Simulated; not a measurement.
# Response to strain in NaF

The parent structure is NaF in the rock salt structure (space group Fm-3m, No. 225; a = 4.701 Å). Axes: x, y, z lie along the cube axes.

Strains are applied to the cell and any free atomic positions relax; under biaxial strain the out-of-plane vector relaxes too.

Calculations: PBE (PAW; 420 eV plane waves; no spin-orbit coupling).

Candidates:
(a) biaxial strain −1.25 %, plane normal [111], relaxed out of plane
(b) biaxial strain −2.50 %, plane normal [111], relaxed out of plane
(c) biaxial strain −1.67 %, plane normal [111], relaxed out of plane

Base values:

* **Band gap**: 6.09 eV

Problem. Order them by band gap, highest first.

Solution. (b) biaxial strain −2.50 %, plane normal [111], relaxed out of plane (6.22 eV), (c) biaxial strain −1.67 %, plane normal [111], relaxed out of plane (6.18 eV), (a) biaxial strain −1.25 %, plane normal [111], relaxed out of plane (6.15 eV)

Whether these cells are dynamically stable was not tested.
